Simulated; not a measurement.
**SiH2 on the (111) surface of silicon (2x1 π-bonded chains, buckling started the other way; a constructed slab, bottom: 2 H on 2 bottom sites), one in a cell of 52 Å², started at the site 'bridge Si-Si (span 5.9 Å)'**

Computed with PBE (plane waves to 420 eV, PAW).

Set-up: 39 atoms, 12.2 Å thick at the start with caps and adatoms under the adsorbate (thin: gaps and levels are the slab's own); mesh 3x3x1; 0.01 eV smearing; dipole correction on; 20 atoms held, the rest relaxed; no symmetry held; no spin, no spin-orbit, no U, no dispersion correction. At the end it is bonded to 2 Si. In PBE it is, or lies within 0.03 eV of, the lowest of the starts that converged.

```yaml
energy of the end state, in which the adsorbate broke or entered a bond of the host, against SiH4(g) − H2(g): -0.58 eV
change of the step from the bottom to the top vacuum level, against the clean slab: -0.17 eV
energy released by relaxation: 3.27 eV
height of the binding atom over the mean of the host atoms within 0.3 Å of the top one: 1.198 Å
largest move of a host atom: 1.11 Å
caution: the clean host was not checked against rearrangement in a larger or rattled cell
caution: the host itself rearranges in this cell, so the energy holds part of a reconstruction
note: in the relaxation the adsorbate left its starting site by 1.5 Å
cost: roughly 12 core-minutes
```

A negative adsorption energy means that the adsorbate is more stable on the surface than in its reference.
